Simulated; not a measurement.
A structure of CaF2-ML on MoTe2 (MoTe2 trigonal-prismatic (1H); the planes next to the gap being Te below and F above; CaF2-ML a predicted or substrate-bound sheet, here free; layers strained to one cell) off equilibrium:

```
CELL_PARAMETERS angstrom
      3.50361     0.00000     0.00000
     -1.75181     3.03422     0.00000
      0.00000     0.00000    26.62000
ATOMIC_POSITIONS crystal
  Te 0.66667 0.33333 0.33809
  Mo 0.33333 0.66667 0.40609
  Te 0.66667 0.33333 0.47408
  F  0.33333 0.66667 0.59053
  Ca 0.00000 0.00000 0.62622
  F  0.66667 0.33333 0.66191
```

All values below come from PBE (plane waves to 420 eV, PAW). Spin–orbit coupling is left out; the runs are not spin-polarised. Its k-point mesh 9×9×1, Fermi–Dirac width 0.01 eV. A dipole correction is on.

Q: What forces act on the atoms (eV/Å, in the order given)?

A: 
| atom | Fx | Fy | Fz |
|---|---|---|---|
| Te1 | 0.000 | 0.000 | -0.236 |
| Mo2 | 0.000 | 0.000 | -0.009 |
| Te3 | 0.000 | 0.000 | 0.148 |
| F4 | 0.000 | 0.000 | -0.316 |
| Ca5 | 0.000 | 0.000 | 0.017 |
| F6 | 0.000 | 0.000 | 0.395 |
